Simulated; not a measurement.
# Effect of strain tensor (xx, yy, zz, yz, xz, xy) = (−1.10, −0.21, +0.13, +0.10, +0.70, −1.14) % on BeSe

Start from BeSe in the zinc blende structure (space group F-43m, No. 216; a = 5.1618 Å). Axes: x, y, z lie along the cube axes.

Perturbation: the symmetric strain tensor [-0.0110 -0.0113 0.0069; -0.0113 -0.0021 0.0010; 0.0069 0.0010 0.0013], atoms relaxed at fixed cell.

Computed with r2SCAN, no spin-orbit coupling. Γ-centred 11×11×11 mesh, Fermi–Dirac width 0.05 eV.

- Volume per atom: 16.99 Å³ (base 17.19 Å³)
- Space group: P1 (No. 1) (base F-43m (No. 216))
- Shortest interatomic distance: 2.210 Å (base 2.235 Å)
- Energy relative to the base (free energy F): +3.8 meV/atom
- Band gap: 2.92 eV (base 3.12 eV)
- Gap character: indirect, Γ → V
- Smallest direct gap: 4.90 eV (base 5.04 eV)
- Electron mass: 0.82 mₑ along k, 0.27 mₑ across (at X) (base 0.84 mₑ along k, 0.27 mₑ across (at X))
- Valence-band top at Γ (three highest levels, from the VBM): 0.00, -0.16, -0.22 eV (base 0.00, 0.00, 0.00 eV)
- Valley order (the lowest conduction-band minima on the path, energy above the VBM, named in the base's zone): X along [100] 2.92 eV; X along [010] 2.98 eV; X along [001] 2.99 eV (base X along ⟨100⟩ 3.12 eV)
- Stress (xx, yy, zz, yz, xz, xy; compression positive): (1.62, 0.88, 0.55, -0.14, -1.01, 1.67) GPa

Masses are band curvatures over ±0.01 Å⁻¹ around the edge. Along k means along the line from Γ to the band edge. No phonon test of stability was made. k-point labels follow each cell's own Brillouin zone.
